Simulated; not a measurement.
**Cs2AgBiBr6 under a change: biaxial strain +2.25 %, plane normal [001], relaxed out of plane**

Base system: Cs₂AgBiBr₆ (space group Fm-3m, No. 225; a = 11.479 Å). Axes: x, y, z lie along the cube axes.

The change: biaxial strain +2.25 %, plane normal [001], relaxed out of plane (Cartesian); in-plane vectors clamped, the third vector and the atoms free.

Computed with PBE, no SOC. Settings: 5×5×5 k-points, 0.05 eV Fermi–Dirac smearing.

The volume per atom goes up by 0.95 Å³ to 38.76 Å³ and the space group goes from Fm-3m (No. 225) to I4/mmm (No. 139). The shortest interatomic distance falls by 0.111 Å (2.854 Å → 2.743 Å) and the energy rises by 3.3 meV/atom. The pressure (mean of the normal stresses, compression positive) decreases by 0.36 GPa, from -0.01 GPa to -0.37 GPa and the band gap decreases by 0.102 eV (1.33 eV → 1.22 eV). The gap character amounts to indirect, M → N and the smallest direct gap rises by 0.015 eV to 2.32 eV. The hole mass goes from 0.21 mₑ along k, 0.82 mₑ across (at X) to 0.21 mₑ along k, 0.63 mₑ across (at X) and the out-of-plane strain is -1.95 %. The ratio −ε⊥/ε∥ amounts to 0.87 and the mean in-plane stress (compression positive) comes out as -0.6 GPa.

Final structure (turned so that z lies along the plane normal):

```xyz
10
Lattice="8.2996 0.0000 0.0000 0.0000 8.2996 0.0000 4.1498 -4.1498 5.6274" Properties=species:S:1:pos:R:3 pbc="T T T"
Bi     0.0000     0.0000     0.0000
Ag     4.1498     4.1498     0.0000
Cs     8.2996     4.1498     2.8137
Cs     4.1498     0.0000     2.8137
Br     2.0511     6.2484     0.0000
Br     2.0511     2.0511     0.0000
Br     6.2484     2.0511     0.0000
Br     6.2484     6.2484     0.0000
Br     8.2996     0.0000     2.8845
Br     4.1498     4.1498     2.7428
```

With Bi present, leaving out spin-orbit coupling can change the band edges. Masses are band curvatures over ±0.01 Å⁻¹ around the edge. Along k means along the line from Γ to the band edge. Stability against distortions was not tested. k-point labels follow each cell's own Brillouin zone.
